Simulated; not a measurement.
Take MnSi (space group P2_13, No. 198; ferromagnetic) as the base.

```
CELL_PARAMETERS angstrom
      4.51764     0.00000     0.00000
      0.00000     4.51764     0.00000
      0.00000     0.00000     4.51764
ATOMIC_POSITIONS crystal
  Mn 0.13644 0.13644 0.13644
  Mn 0.63644 0.36356 0.86356
  Mn 0.86356 0.63644 0.36356
  Mn 0.36356 0.86356 0.63644
  Si 0.84518 0.84518 0.84518
  Si 0.34518 0.65482 0.15482
  Si 0.15482 0.34518 0.65482
  Si 0.65482 0.15482 0.34518
```

Cartesian axes are those of the cell as printed.

Computed with PBE/PAW, spin-orbit coupling left out.

Base values:

The band gap comes out as zero, the pressure is 0.0 GPa and the magnetic state is ferromagnetic.

One thing is altered: the cell is stretched by 1.10 % along x with no lateral relaxation, atoms relaxed at fixed cell.

Q: Predict the new band gap.

A: The band gap is still zero.

Q: Predict the new pressure.

A: The pressure (mean of the normal stresses, compression positive) goes from zero to -2.2 GPa.

Q: What happens to the magnetic state?

A: The magnetic state is still ferromagnetic.

Other magnetic orders, which the real material may have, were not ruled out. The cells carry an imposed strain or load. Whether these cells are dynamically stable was not tested.
